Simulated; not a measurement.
Start of a relaxation of a bare TaN wire along [100], square section, 8 atoms a period:

```
CELL_PARAMETERS angstrom
     13.50000     0.00000     0.00000
      0.00000    13.50000     0.00000
      0.00000     0.00000     4.42000
ATOMIC_POSITIONS crystal
  Ta 0.41815 0.41815 0.00000
  N  0.41815 0.41815 0.50000
  N  0.41815 0.58185 0.00000
  Ta 0.41815 0.58185 0.50000
  N  0.58185 0.41815 0.00000
  Ta 0.58185 0.41815 0.50000
  Ta 0.58185 0.58185 0.00000
  N  0.58185 0.58185 0.50000
```

Computed with PBE (plane waves to 420 eV, PAW). Mesh 1×1×14. No spin polarisation, so a magnetic state wasn't tested. One-dimensional cell, images about 11 Å apart. An idealised model, cut from the bulk lattice. Values not marked SOC lack spin–orbit coupling. Fermi–Dirac width 0.05 eV. Atoms and the period are free.

Task: What does it relax into, and how much energy is released?

Result: The free energy falls by 3.650 eV a period.

```
CELL_PARAMETERS angstrom
     13.50000     0.00000     0.00000
      0.00000    13.50000     0.00000
      0.00000     0.00000     4.09852
ATOMIC_POSITIONS crystal
  Ta 0.42764 0.42764 0.00000
  N  0.41165 0.41165 0.50000
  N  0.41165 0.58835 0.00000
  Ta 0.42764 0.57236 0.50000
  N  0.58835 0.41165 0.00000
  Ta 0.57236 0.42764 0.50000
  Ta 0.57236 0.57236 0.00000
  N  0.58835 0.58835 0.50000
```
